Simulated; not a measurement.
Bader charge (e) of the atoms of the slab's upper half, from the top down, for a constructed model of the (110) surface of bcc Mo, a layer of Ga in place of the second plane (bottom of the slab: a bare face, its two planes held).

Method: PBE (plane waves to 420 eV, PAW).

Model: 6-atom slab, 10.8 Å thick at the start with caps and adatoms (thin: gaps and levels are the slab's own), 14x14x1 mesh, Fermi-Dirac 0.1 eV, dipole correction, 2 atoms held, the rest relaxed; symmetry of the start imposed; no spin, no spin-orbit, no U. In PBE it lies 0.19 eV a 1x1 cell over the lowest computed structure of the same composition (a layer of Ga in place of the third plane).

The atoms and their depths (Å) are Mo6 0.00, Ga5 2.12, Mo4 4.33. Give the Bader charge (e) of each.

Mo6 0.02, Ga5 -0.09, Mo4 0.05.
